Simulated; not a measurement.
The program is run on Nb12Sn3Sb (Pmmm, 16 atoms in the cell), and the run fails. The aim is a self-consistent single point with DFT, LDA (PW92), plane waves, default PAW files made with PBE.

This input was run:

Input:
```yaml
crystal:
  lattice:
    - [5.312860, 0.000000, 0.000000]
    - [0.000000, 5.322480, 0.000000]
    - [0.000000, 0.000000, 10.644930]
  atoms:
    - { symbol: Nb, position: [0.000000, 0.500000, 0.376550] }
    - { symbol: Nb, position: [0.000000, 0.500000, 0.623450] }
    - { symbol: Nb, position: [0.000000, 0.500000, 0.876600] }
    - { symbol: Nb, position: [0.000000, 0.500000, 0.123400] }
    - { symbol: Nb, position: [0.500000, 0.249520, 0.000000] }
    - { symbol: Nb, position: [0.500000, 0.750480, 0.000000] }
    - { symbol: Nb, position: [0.500000, 0.247370, 0.500000] }
    - { symbol: Nb, position: [0.500000, 0.752630, 0.500000] }
    - { symbol: Nb, position: [0.751940, 0.000000, 0.251010] }
    - { symbol: Nb, position: [0.248060, 0.000000, 0.748990] }
    - { symbol: Nb, position: [0.248060, 0.000000, 0.251010] }
    - { symbol: Nb, position: [0.751940, 0.000000, 0.748990] }
    - { symbol: Sn, position: [0.500000, 0.500000, 0.249960] }
    - { symbol: Sn, position: [0.500000, 0.500000, 0.750040] }
    - { symbol: Sn, position: [0.000000, 0.000000, 0.000000] }
    - { symbol: Sb, position: [0.000000, 0.000000, 0.500000] }
basis:
  ecutwfc: 40
kpoints:
  mp_grid: { grid: [5, 5, 3] }
hamiltonian:
  xc: lda
  pseudopotentials: { kind: paw }
scf:
  occupations: { method: fermi_dirac, width: 0.1 eV }
output:
  forces: true
  eigenvalues: true
  stress: true
```

Log, with long lists cut:

```
SCF iter   1: F=—  HF=-73983.820147 eV  |F-HF|=—  |Δ(HF+E_count)|=         —  Δρ=1.13e0  dr2=3.99e3  ethr=1.77e-3  ⟨swp⟩=1.0  Hψ=3127  notcnv=0
all-band conjugate gradients solve this SCF's bands
preconditioner: auto → Kerker (q_TF=auto, 2.575 Å⁻¹)
SCF iter   2: F=—  HF=-72643.560179 eV  |F-HF|=—  |Δ(HF+E_count)|=    1.34e3  Δρ=7.10e-1  dr2=1.58e3  ethr=1.77e-3  ⟨swp⟩=7.2  Hψ=11720  notcnv=0  defer=37
   [... lines left out ...]
SCF iter   9: F=—  HF=-71483.240649 eV  |F-HF|=—  |Δ(HF+E_count)|=   2.02e-5  Δρ=2.74e-5  dr2=6.98e-6  ethr=2.58e-8  ⟨swp⟩=2.2  Hψ=2861  notcnv=0  defer=12
SCF iter  10: F=—  HF=-71483.240646 eV  |F-HF|=—  |Δ(HF+E_count)|=   3.84e-6  Δρ=6.96e-6  dr2=2.15e-7  ethr=3.28e-9  ⟨swp⟩=2.0  Hψ=2966  notcnv=0  defer=12
SCF iter  11: F=-71483.240645 eV  HF=-71483.240645 eV  |F-HF|=1.06e-8  |Δ(HF+E_count)|=   1.33e-7  Δρ=1.48e-6  dr2=1.21e-8  ethr=4.69e-11  ⟨swp⟩=9.1  Hψ=7406  notcnv=0
Error: refused after 11 iterations: one_centre_occupation = 2.08e0 (threshold 2.00e0); read on the Sn atom at site 14 (counted from 0), in its partial waves of l = 1. The loop had accepted its state. The figure is how many electrons the atom's PAW partial-wave expansion lays in one spin orbital inside its sphere. Of a state that the partial waves describe, at an atom whose sphere does not reach far into another's, it is at most what a level can hold: about one, and more with the corrected tetrahedra; the threshold leaves room over one. Most likely the run has filled a ghost state, a level that the dataset's projectors bind and the atom lacks (a dataset that is sound under one [...]
```

Question: Find the mistake and give the fix.

Answer: The fault is this: a cutoff meant in Ry typed as a bare number, read as eV. A bare number is read in the key's own unit, and eV, Ry (13.6 eV) and Ha (27.2 eV) lie far apart, so the setting ends up far from the one that was meant. To fix it, convert the value to the unit that the key expects. The run ended without a result after 11 iterations.

The sound input it was made from differs as follows (other fixes are possible):
```diff
-basis:
-  ecutwfc: 40
```

With that input, the run converged in 6 iterations: free energy E − TS (on the zero of these files) -77289.2505 eV; Fermi level (on the code's own zero) 16.69 eV; pressure -9.50 GPa; largest force (vector length) 0.141 eV/Å (DFT, LDA (PW92), plane waves, default PAW files made with PBE).

On the sound input: the starting cell comes from a database of computed structures (which also holds hypothetical and non-ambient phases and stackings), without a prior relaxation at this level. Spin polarisation is off. With a pressure of about -10 GPa the cell is away from its equilibrium volume at this level. The program's pressure includes its estimate of the finite-basis (Pulay) stress.
